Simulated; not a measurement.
Consider PbO (space group P4/nmm, No. 129; a = 4.034 Å, c = 4.994 Å; layered, stacked along the Cartesian z axis).

Structures relaxed with DFT with PBE-D3(BJ), PAW potentials and a 420 eV plane-wave cutoff, scalar-relativistic without spin-orbit coupling.

Base:

Simulated powder pattern, Mo Kα, λ = 0.71073 Å (kinematic, ideal powder, no thermal factors, no anomalous dispersion; the 14 strongest lines at most, above 2 %, up to 2θ = 40°):

```
2θ (°)  I/Imax (%)    hkl
------  ----------  -----
13.00          100  (101)
14.31           33  (110)
16.36           12  (002)
20.29           19  (200)
21.81           30  (112)
24.18           41  (211)
26.18           14  (202)
26.71           15  (103)
31.77          9.2  (301)
32.35          7.8  (310)
33.35          6.9  (222)
33.77           14  (213)
36.46           13  (312)
37.99           10  (321)
```

One thing is altered: every lattice vector is stretched by 3.00 %; the atoms relax in the strained cell.

Question: Predict the new powder pattern.

Answer: 
Simulated powder pattern, Mo Kα, λ = 0.71073 Å (kinematic, ideal powder, no thermal factors, no anomalous dispersion; the 14 strongest lines at most, above 2 %, up to 2θ = 40°):

| 2θ (°) | d (Å) | I/Imax (%) | hkl |
|---|---|---|---|
| 12.62 | 3.232 | 100 | (101) |
| 13.89 | 2.938 | 34 | (110) |
| 15.89 | 2.572 | 11 | (002) |
| 19.70 | 2.078 | 20 | (200) |
| 21.16 | 1.935 | 29 | (112) |
| 23.46 | 1.748 | 41 | (211) |
| 25.40 | 1.616 | 13 | (202) |
| 25.91 | 1.585 | 12 | (103) |
| 28.00 | 1.469 | 7.2 | (220) |
| 30.82 | 1.337 | 9.4 | (301) |
| 31.38 | 1.314 | 8.1 | (310) |
| 32.76 | 1.260 | 12 | (213) |
| 35.36 | 1.170 | 13 | (312) |
| 36.84 | 1.125 | 11 | (321) |

The indices refer to the base's conventional cell; one index is shown for lines that coincide.

Stability against distortions was not tested. The program warned that a D3 coordination switch lies within reach, so dispersion energies are less smooth here.
